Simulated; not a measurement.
## Response to strain in ZrO2

Consider ZrO2 (space group Pca2_1, No. 29).

```yaml
crystal:
  lattice:
    - [5.25689, 0.00000, 0.00000]
    - [0.00000, 5.05015, 0.00000]
    - [0.00000, 0.00000, 5.07050]
  atoms:
    - { symbol: Zr, position: [0.03127, 0.26717, 0.24732] }
    - { symbol: Zr, position: [0.96873, 0.73283, 0.74732] }
    - { symbol: Zr, position: [0.53127, 0.73283, 0.24732] }
    - { symbol: Zr, position: [0.46873, 0.26717, 0.74732] }
    - { symbol: O, position: [0.36714, 0.06995, 0.10861] }
    - { symbol: O, position: [0.63286, 0.93005, 0.60861] }
    - { symbol: O, position: [0.86714, 0.93005, 0.10861] }
    - { symbol: O, position: [0.13286, 0.06995, 0.60861] }
    - { symbol: O, position: [0.23185, 0.53810, 0.00007] }
    - { symbol: O, position: [0.76815, 0.46190, 0.50007] }
    - { symbol: O, position: [0.73185, 0.46190, 0.00007] }
    - { symbol: O, position: [0.26815, 0.53810, 0.50007] }
```

Cartesian axes are those of the cell as printed.

Strains are applied to the cell and any free atomic positions relax; under stress the whole cell relaxes.

The values are results of DFT with PBEsol, PAW potentials and a 420 eV plane-wave cutoff, spin-orbit coupling left out, earlier PAW set, not measurements.

Only one of these has a direct gap. Which?
A) uniaxial strain ε_zz = +0.80 %
B) isotropic strain +1.68 %
C) uniaxial stress, 3 GPa compression along x
D) isotropic strain −2.96 %

D, isotropic strain −2.96 %. Computed: isotropic strain −2.96 %: direct at Y; isotropic strain +1.68 %: indirect, Γ → k = (0.200, 0.400, 0.400) in the run's primitive reciprocal basis; uniaxial strain ε_zz = +0.80 %: indirect, Γ → k = (0.200, 0.400, 0.400) in the run's primitive reciprocal basis; uniaxial stress, 3 GPa compression along x: indirect, Γ → k = (0.200, 0.400, 0.400) in the run's primitive reciprocal basis

Stability under load was not tested beyond the relaxation. This is not the structure that ZrO2 has at room temperature and ambient pressure.
